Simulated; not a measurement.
## What 5 layers does to Rh

The parent structure is Rh in the fcc (Cu type) structure (space group Fm-3m, No. 225; a = 3.8301 Å). Axes: x, y, z lie along the cube axes.

Modification: a free-standing slab of 5 layers (5 atoms, 1 a layer) is cut normal to [111], with 15 Å of vacuum and the in-plane cell held at bulk.

Computed with PBE/PAW, no spin-orbit coupling. Γ-centred 20×20×1 mesh, Fermi–Dirac width 0.05 eV, for the changed cell.

* **Layer's space group (with vacuum)**: P-3m1 (No. 164)
* **Shortest interatomic distance**: 2.675 Å (base 2.708 Å)
* **Band gap**: zero (base zero)
* **Excess energy per area of both faces (slab less bulk energy over the cell's area: twice a surface energy)**: 4.1 J/m² (uncertain by up to 0.1 J/m²)
* **Thickness between the outermost nuclei**: 8.75 Å
* **Change of the spacing d12 from its bulk value of 2.211 Å**: -1.8 %
* **Change of the spacing d23 from its bulk value of 2.211 Å**: -0.2 %

Final structure:

```
Rh
1.0
    2.70826     0.00000     0.00000
    1.35413     2.34543     0.00000
    0.00000     0.00000    23.84515
Rh
5
Cartesian
  0.67707  -0.39090   7.54566
  2.03120  -1.17271   9.71627
  3.38533  -1.95452  11.92258
  4.73946  -2.73633  14.12888
  6.09359  -3.51814  16.29950
```

The excess energy carries the mismatch between the slab's and the bulk's meshes. No phonon test of stability was made. The final runs are not spin-polarised.
